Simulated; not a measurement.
Start of a relaxation of GaS on GaS on GaS (facing S atop S, which symmetry holds and which is mostly a maximum against sliding):

```yaml
crystal:
  lattice:
    - [3.59134, 0.00000, 0.00000]
    - [-1.79567, 3.11019, 0.00000]
    - [0.00000, 0.00000, 38.12000]
  atoms:
    - { symbol: S, position: [0.66667, 0.33333, 0.23610] }
    - { symbol: Ga, position: [0.33333, 0.66667, 0.26469] }
    - { symbol: Ga, position: [0.33333, 0.66667, 0.32922] }
    - { symbol: S, position: [0.66667, 0.33333, 0.35782] }
    - { symbol: S, position: [0.66667, 0.33333, 0.43914] }
    - { symbol: Ga, position: [0.00000, 0.00000, 0.46773] }
    - { symbol: Ga, position: [0.00000, 0.00000, 0.53227] }
    - { symbol: S, position: [0.66667, 0.33333, 0.56086] }
    - { symbol: S, position: [0.66667, 0.33333, 0.64218] }
    - { symbol: Ga, position: [0.33333, 0.66667, 0.67078] }
    - { symbol: Ga, position: [0.33333, 0.66667, 0.73531] }
    - { symbol: S, position: [0.66667, 0.33333, 0.76390] }
```

All values below come from PBE+D3(BJ) (plane waves to 420 eV, PAW). Spin–orbit coupling is left out. Its k-point mesh 9×9×1, Fermi–Dirac width 0.01 eV. A dipole correction is on.

Held fixed: the whole cell; free forces relaxed under 0.012 eV/Å.

What does it relax into, and how much energy is released?

The energy falls by 0.206 eV, and the end has space group P-6m2, which the start had and the run cannot lower; the largest move of an atom within the cell is 0.566 Å (Ga10).

```yaml
crystal:
  lattice:
    - [3.59134, 0.00000, 0.00000]
    - [-1.79567, 3.11019, 0.00000]
    - [0.00000, 0.00000, 38.12000]
  atoms:
    - { symbol: S, position: [0.66667, 0.33333, 0.22146] }
    - { symbol: Ga, position: [0.33333, 0.66667, 0.25011] }
    - { symbol: Ga, position: [0.33333, 0.66667, 0.31437] }
    - { symbol: S, position: [0.66667, 0.33333, 0.34299] }
    - { symbol: S, position: [0.66667, 0.33333, 0.43927] }
    - { symbol: Ga, position: [0.00000, 0.00000, 0.46788] }
    - { symbol: Ga, position: [0.00000, 0.00000, 0.53211] }
    - { symbol: S, position: [0.66667, 0.33333, 0.56072] }
    - { symbol: S, position: [0.66667, 0.33333, 0.65702] }
    - { symbol: Ga, position: [0.33333, 0.66667, 0.68564] }
    - { symbol: Ga, position: [0.33333, 0.66667, 0.74989] }
    - { symbol: S, position: [0.66667, 0.33333, 0.77855] }
```
